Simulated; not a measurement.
A computed series for Nb: response to strain

The parent structure is Nb in the bcc (W type) structure (space group Im-3m, No. 229; a = 3.304 Å; relaxed with 0.1 eV smearing). Axes: x, y, z lie along the cube axes.

Strains are applied to the cell and any free atomic positions relax.

Calculations: r2SCAN, no SOC.

Candidates:
(a) uniaxial strain ε_zz = −2.50 %
(b) uniaxial strain ε_zz = −1.50 %
(c) uniaxial strain ε_zz = −2.00 %
(d) uniaxial strain ε_zz = −1.00 %

Notes on the quantities. energy relative to the base: free energy F.

Order them by energy relative to the base, lowest first.

(d) uniaxial strain ε_zz = −1.00 % (+1.4 meV/atom), (b) uniaxial strain ε_zz = −1.50 % (+3.2 meV/atom), (c) uniaxial strain ε_zz = −2.00 % (+5.8 meV/atom), (a) uniaxial strain ε_zz = −2.50 % (+9.1 meV/atom)

Stability against distortions was not tested. All final runs are without spin polarisation.
